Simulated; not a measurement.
Take Pb in the fcc (Cu type) structure (space group Fm-3m, No. 225; a = 5.0400 Å; relaxed with 0.1 eV smearing) as the base. Axes: x, y, z lie along the cube axes.

(Cell as relaxed with PBE.)

Levels (PAW): PBE (420 eV, no SOC); PBEsol (420 eV, no spin-orbit coupling).

Each level relaxes its own structure.

```
base                      PBE    PBEsol
-------------------  --------  --------
volume per atom      32.01 Å³  30.03 Å³
lattice parameter a  504.0 pm  493.4 pm
band gap                 zero      zero
```

It is then changed as follows: a pure shear with ε_xy = ε_yx = 0.0300, atoms relaxed at fixed cell.

| quantity | PBE | PBEsol |
|---|---|---|
| pressure (mean of the normal stresses, compression positive) | 0.1 GPa | 0.2 GPa |
| energy relative to the base (free energy F) | +6.0 meV/atom | +6.8 meV/atom |
| shortest interatomic distance | 345.7 pm | 338.4 pm |

PBE's energy relative to the base lies 0.8 meV/atom below PBEsol's; PBE's shortest interatomic distance lies 7.3 pm above PBEsol's (2.1 %). Neither level is exact; PBEsol is the comparison here, not a measurement.

The cells carry an imposed strain or load. No phonon test of stability was made.
